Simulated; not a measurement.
A structure of CaF2-ML on MoTe2 (MoTe2 trigonal-prismatic (1H); the planes next to the gap being Te below and F above; CaF2-ML a predicted or substrate-bound sheet, here free; layers strained to one cell) off equilibrium:

```
CELL_PARAMETERS angstrom
      3.50361     0.00000     0.00000
     -1.75181     3.03422     0.00000
      0.00000     0.00000    26.62000
ATOMIC_POSITIONS crystal
  Te 0.66667 0.33333 0.33809
  Mo 0.33333 0.66667 0.40609
  Te 0.66667 0.33333 0.47408
  F  0.33333 0.66667 0.59053
  Ca 0.66667 0.33333 0.62622
  F  0.00000 0.00000 0.66191
```

These are PBE (plane waves to 420 eV, PAW) values and carry that method's errors. No spin–orbit coupling; the runs are not spin-polarised. Its k-point mesh 9×9×1, Fermi–Dirac width 0.01 eV. A dipole correction is on.

Task: What forces act on the atoms (eV/Å, in the order given)?

Result: 
```
atom     Fx     Fy      Fz
----  -----  -----  ------
Te1   0.000  0.000  -0.237
Mo2   0.000  0.000   0.014
Te3   0.000  0.000   0.144
F4    0.000  0.000  -0.320
Ca5   0.000  0.000   0.007
F6    0.000  0.000   0.393
```
